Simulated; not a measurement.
## CuAu, response to strain

The reference is CuAu (space group P4/mmm, No. 123; a = 2.813 Å, c = 3.593 Å; relaxed with 0.1 eV smearing). Axes: x, y, z lie along a, b, c of the conventional cell.

Strains are applied to the cell and any free atomic positions relax; under biaxial strain the out-of-plane vector relaxes too.

Method: PBEsol, no SOC.

Notes on the quantities. in-plane stress: mean in-plane stress (compression positive).

```json
[
 {"case": "base", "shortest interatomic distance": "2.680 Å", "in-plane stress": "–", "out-of-plane strain": "–"},
 {"case": "biaxial strain −3.00 %, plane normal [001], relaxed out of plane", "shortest interatomic distance": "2.698 Å", "in-plane stress": "+4.1 GPa", "out-of-plane strain": "+4.99 %"},
 {"case": "biaxial strain −2.50 %, plane normal [001], relaxed out of plane", "shortest interatomic distance": "(withheld)", "in-plane stress": "+3.1 GPa", "out-of-plane strain": "+4.21 %"},
 {"case": "biaxial strain −1.50 %, plane normal [001], relaxed out of plane", "shortest interatomic distance": "2.690 Å", "in-plane stress": "+1.5 GPa", "out-of-plane strain": "+2.57 %"},
 {"case": "biaxial strain −1.00 %, plane normal [001], relaxed out of plane", "shortest interatomic distance": "2.686 Å", "in-plane stress": "+0.9 GPa", "out-of-plane strain": "+1.73 %"},
 {"case": "biaxial strain −0.50 %, plane normal [001], relaxed out of plane", "shortest interatomic distance": "2.683 Å", "in-plane stress": "+0.4 GPa", "out-of-plane strain": "+0.87 %"},
 {"case": "biaxial strain +1.00 %, plane normal [001], relaxed out of plane", "shortest interatomic distance": "2.674 Å", "in-plane stress": "-0.6 GPa", "out-of-plane strain": "-1.80 %"},
 {"case": "biaxial strain +1.50 %, plane normal [001], relaxed out of plane", "shortest interatomic distance": "2.670 Å", "in-plane stress": "-0.7 GPa", "out-of-plane strain": "-2.71 %"},
 {"case": "biaxial strain +2.50 %, plane normal [001], relaxed out of plane", "shortest interatomic distance": "(withheld)", "in-plane stress": "-0.8 GPa", "out-of-plane strain": "-4.61 %"},
 {"case": "biaxial strain +3.00 %, plane normal [001], relaxed out of plane", "shortest interatomic distance": "2.660 Å", "in-plane stress": "-0.8 GPa", "out-of-plane strain": "-5.54 %"}
]
```

### Question
Fill in the withheld entries from the trend.

### Answer

- biaxial strain −2.50 %, plane normal [001], relaxed out of plane, shortest interatomic distance: 2.695 Å
- biaxial strain +2.50 %, plane normal [001], relaxed out of plane, shortest interatomic distance: 2.663 Å

Stability against distortions was not tested. All final runs are without spin polarisation.
